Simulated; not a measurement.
**Thickness series in BP**

The reference is BP in the zinc blende structure (space group F-43m, No. 216; a = 4.536 Å). Axes: x, y, z lie along the cube axes.

Free-standing slabs (2 atom(s) a layer) normal to [110] with 15 Å of vacuum; in-plane cell held at bulk.

Method: r2SCAN (PAW; 500 eV plane waves; spin-orbit coupling left out), earlier PAW set.

Notes on the quantities. layer's space group: with vacuum; excess energy per area of both faces: slab less bulk energy over the cell's area: twice a surface energy; uncertain by up to 0.07 J/m².

| variant | layer's space group | excess energy per area of both faces | band gap |
|---|---|---|---|
| base | – | – | 1.41 eV |
| 1 layer | Pmm2 (No. 25) | – | zero |
| 2 layers | Pmn2_1 (No. 31) | 2.95 J/m² | 1.64 eV |
| 3 layers | Pmm2 (No. 25) | … | zero |
| 4 layers | Pmn2_1 (No. 31) | 4.16 J/m² | 0.87 eV |
| 5 layers | Pmm2 (No. 25) | 4.22 J/m² | 0.78 eV |
| 6 layers | Pmn2_1 (No. 31) | … | 0.73 eV |
| 7 layers | Pmm2 (No. 25) | … | 0.48 eV |

Q: What belongs in the blanks?

A: 
- 3 layers, excess energy per area of both faces: 4.3 J/m²
- 6 layers, excess energy per area of both faces: 4.19 J/m²
- 7 layers, excess energy per area of both faces: 4.20 J/m²

Slab and bulk use different k-meshes, which limits the precision of the excess energy. The slabs' atoms were relaxed from bulk-cut positions and kept the starting space group, so reconstructions of lower symmetry, which could open the zero gaps, are not covered. No phonon test of stability was made. All final runs are without spin polarisation. The zero or small gaps of the slabs can change with the level of theory.
